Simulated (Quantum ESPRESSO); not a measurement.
Input and output of a self-consistent single point for a (100) slab of KBr (cut from a parent of space group no. 225; 4 atoms in the cell) (Quantum ESPRESSO).

Level of theory: revPBE, PseudoDojo standard norm-conserving (PBE) pseudopotentials (plane waves; Quantum ESPRESSO 7.5).

The change in words: lattice scaled in the plane by 0.985. Reference geometry:
```
CELL_PARAMETERS angstrom
      4.75609     0.00000     0.00000
      0.00000     4.75609     0.00000
      0.00000     0.00000    17.29450
ATOMIC_POSITIONS crystal
  Br 0.00000 0.00000 0.40475
  Br 0.50000 0.50000 0.59525
  K  0.00000 0.00000 0.59525
  K  0.50000 0.50000 0.40475
```

Reference input (self-consistent single point, DFT, revPBE, plane waves, PseudoDojo standard norm-conserving (PBE) pseudopotentials): ecutwfc = 75 Ry; occupations = smearing; smearing = fd; degauss = 0.0036749 Ry; input_dft = revpbe; potentials = {Br: Br.upf, K: K.upf}; K_POINTS = automatic 7 7 1 0 0 0; conv_thr = 1e-08 Ry; mixing_beta = 0.2. This run's input differs from it in these lines:

```diff
@@ -11,4 +11,4 @@
   ibrav = 6
-  celldm(1) = 8.987715083
-  celldm(3) = 3.63628220973
+  celldm(1) = 8.852900132
+  celldm(3) = 3.69165674263
   nat = 4
```

Log, with long lists cut:

```
     Self-consistent Calculation

     iteration #  1     ecut=    75.00 Ry     beta= 0.20

---- Real-time Memory Report at c_bands before calling an iterative solver
           246 MiB given to the printing process from OS
           222 MiB allocation reported by mallinfo(arena+hblkhd)
------------------

     Threshold (ethr) on eigenvalues was too large:
     Diagonalizing with lowered threshold

---- Real-time Memory Report at c_bands before calling an iterative solver
           283 MiB given to the printing process from OS
           244 MiB allocation reported by mallinfo(arena+hblkhd)
------------------

   [... lines left out ...]

---- Real-time Memory Report at c_bands before calling an iterative solver
           371 MiB given to the printing process from OS
           353 MiB allocation reported by mallinfo(arena+hblkhd)
------------------

     total energy              =    -183.79620898 Ry
     estimated scf accuracy    <       0.00000002 Ry

     iteration # 13     ecut=    75.00 Ry     beta= 0.20

---- Real-time Memory Report at c_bands before calling an iterative solver
           371 MiB given to the printing process from OS
           353 MiB allocation reported by mallinfo(arena+hblkhd)
------------------
     End of self-consistent calculation

     the Fermi energy is     0.1567 ev

!    total energy              =    -183.79620899 Ry
     estimated scf accuracy    <          3.6E-10 Ry
     smearing contrib. (-TS)   =      -0.00000000 Ry
     internal energy E=F+TS    =    -183.79620899 Ry

     convergence has been achieved in  13 iterations

     Forces acting on atoms (cartesian axes, Ry/au):

     atom    1 type  1   force =     0.00000000    0.00000000   -0.00657854
     atom    2 type  1   force =     0.00000000    0.00000000    0.00657854
     atom    3 type  2   force =     0.00000000    0.00000000    0.00074984
     atom    4 type  2   force =     0.00000000    0.00000000   -0.00074984

     Total force =     0.009364     Total SCF correction =     0.000024

          total   stress  (Ry/bohr**3)                   (kbar)     P=        2.87
   0.00002030   0.00000000   0.00000000            2.99        0.00        0.00
   0.00000000   0.00002030   0.00000000            0.00        2.99        0.00
   0.00000000   0.00000000   0.00001789            0.00        0.00        2.63

   JOB DONE.
```

The run converged in 13 iterations. Against the reference run the free energy goes up by 3.1 meV/atom, the largest force goes from 0.157 to 0.169 eV/Å and the gap on the mesh goes from 4.416 to 4.465 eV.

The starting cell comes from a database of computed structures (which also holds hypothetical and non-ambient phases and stackings), without a prior relaxation at this level. The slab is cut from that crystal, and its faces are unrelaxed. Its lattice was rescaled in the plane by a random factor within 2.5 % of one. For this run, on top of that: lattice scaled in the plane by 0.985. Spin polarisation is off, which suits this closed-shell salt; a gap of a slab can lie between surface states.

Cost on one core of a shared machine: roughly 2 min.
